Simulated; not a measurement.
This concerns the energy of the planar defects of cell A: its excess over the perfect crystal divided by two times its cross-section, so a mean of the two. Reaction: 32 Ag (fcc) → cell A.

Cell A: a periodic cell of Ag (fcc, Fm-3m) with two planar defects parallel to (210), composition Ag32, 19.2 Å² in cross-section and 30.8 Å long, its in-plane vectors held at the host's; spin state with PBE: run without spin, k-point mesh 10×8×1.
```
CELL_PARAMETERS angstrom
      4.14848     0.00000     0.00000
      2.07424     4.63815     0.00000
      0.00000     0.00000    30.76277
ATOMIC_POSITIONS crystal
  Ag 0.87848 0.25214 0.02875
  Ag 0.47750 0.04629 0.08749
  Ag 0.55319 0.86261 0.99759
  Ag 0.17561 0.64568 0.05527
  Ag 0.07680 0.84779 0.14748
  Ag 0.67571 0.64961 0.20814
  Ag 0.77600 0.44951 0.11774
  Ag 0.37625 0.24844 0.17781
  Ag 0.27375 0.45156 0.26868
  Ag 0.87400 0.25049 0.32875
  Ag 0.97429 0.05039 0.23835
  Ag 0.57320 0.85221 0.29900
  Ag 0.47439 0.05432 0.39122
  Ag 0.09681 0.83739 0.44890
  Ag 0.17250 0.65371 0.35899
  Ag 0.77152 0.44786 0.41773
  Ag 0.87848 0.75214 0.91773
  Ag 0.47750 0.54629 0.85899
  Ag 0.55319 0.36261 0.94890
  Ag 0.17561 0.14568 0.89122
  Ag 0.07680 0.34779 0.79900
  Ag 0.67571 0.14961 0.73835
  Ag 0.77600 0.94951 0.82875
  Ag 0.37625 0.74844 0.76868
  Ag 0.27375 0.95156 0.67781
  Ag 0.87400 0.75049 0.61774
  Ag 0.97429 0.55039 0.70814
  Ag 0.57320 0.35221 0.64748
  Ag 0.47439 0.55432 0.55527
  Ag 0.09681 0.33739 0.49759
  Ag 0.17250 0.15371 0.58749
  Ag 0.77152 0.94786 0.52875
```

Reference: Ag (fcc, Fm-3m), 1 atom in the cell, the relaxed perfect crystal repeated, atoms not moved again, k-point mesh 10×8×38 on the run's own vectors.

Plane-wave PAW calculations with the program, its PAW set soft_1, cutoff 420 eV, 500 eV for r2SCAN. The structures are at rest with PBE, within the held lattices; other levels are single points on them. Neutral cells; Fermi-Dirac smearing of at most 0.10 eV in the solids, energies taken to zero width. The lattices are those relaxed with PBE, so at other levels the solids can be strained, which adds to the spread. Larger cells are relaxed from a start prepared with the learned potential CHGNet, on a coarser mesh till forces fall under 0.03 eV/Å, which some starts already meet. A dispersion term (D3(BJ), or D4 for r2SCAN) was computed beside these levels and is taken off wherever the name lacks it. Space groups of crystals are read within 0.01 Å. Static lattices, no vibrational contributions. Cells are local rest points, mostly with their start's symmetry. No correction for cell size. The meshes may leave some tens of mJ/m² unsettled. Cell A has symmetry P2₁/c within 0.02 Å and got no random move, so less symmetric positions, which may lie lower, weren't tried. Values are rounded to 10 mJ/m².

**Question.** What value does r2SCAN give?

**Answer.** 670 mJ/m², for 32 Ag (fcc) → cell A.

**Question.** What do the other levels give, and how wide is the spread?

**Answer.** 
```csv
Level,value (mJ/m²),less r2SCAN
PBE,600,-70
```

The levels shown span 70 mJ/m², from PBE (600) to r2SCAN (670).
